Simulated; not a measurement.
# PBE against r2SCAN: CoPdO2, Pd → Re

The reference is CoPdO₂ (space group R-3m, No. 166; a = 2.862 Å, c = 17.834 Å (hexagonal axes); non-magnetic).

(Cell as relaxed with PBE.)

Levels (PAW): PBE (420 eV, scalar-relativistic without spin-orbit coupling); r2SCAN (500 eV, no spin-orbit coupling).

Each level relaxes its own structure.

```json
[
 {"base": "volume per atom", "PBE": "10.54 Å³", "r2SCAN": "10.23 Å³"},
 {"base": "lattice parameter a", "PBE": "2.862 Å", "r2SCAN": "2.826 Å"},
 {"base": "band gap", "PBE": "zero", "r2SCAN": "zero"}
]
```

Perturbation: full substitution Pd → Re; the structure is relaxed again.

```
quantity              PBE  r2SCAN
---------------  --------  ------
c/a ratio           6.629     ___
volume per atom  10.24 Å³     ___
```

Q: Given the PBE results, estimate those of r2SCAN.

A: 
- c/a ratio, r2SCAN: 6.676
- volume per atom, r2SCAN: 10.00 Å³

PBE's c/a ratio lies 0.0462 below r2SCAN's; PBE's volume per atom lies 0.24 Å³ above r2SCAN's (2.4 %). Neither level is exact; r2SCAN is the comparison here, not a measurement.

No phonon test of stability was made. As relaxed here, CoReO2 is a hypothetical phase, not in the database extracts checked. Seeded moments were not kept for Pd → Re and the base. No Hubbard U is applied and the magnetic state is the run's own (CoReO2 non-magnetic; CoPdO2 non-magnetic); other magnetic orders, which need larger cells, were not tried and can change the gap. The final runs are not spin-polarised. An odd electron count without spin: CoPdO2.
